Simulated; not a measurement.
Here is the system:

```
CELL_PARAMETERS angstrom
     -1.87406     1.87406     4.60754
      1.87406    -1.87406     4.60754
      1.87406     1.87406    -4.60754
ATOMIC_POSITIONS crystal
  Ti 0.50000 0.50000 0.00000
  Ti 0.25000 0.75000 0.50000
  O  0.28779 0.28779 0.00000
  O  0.03779 0.53779 0.50000
  O  0.46221 0.96221 0.50000
  O  0.71221 0.71221 0.00000
```

A single point on TiO2 with a change (P = 9 GPa), its geometry relaxed with PBEsol.

Method: PBEsol, PAW, cutoff 420 eV, with spin-orbit coupling. k-mesh 12×12×12 (Γ-centred); smearing 0.05 eV (Fermi–Dirac).

Problem. Predict the band gap.

Solution. 
```json
{
  "band_gap": "2.02 eV"
}
```

Single-point levels were not relaxed again; they use the geometry named. No symmetry-breaking start was tried, so stability is untested.
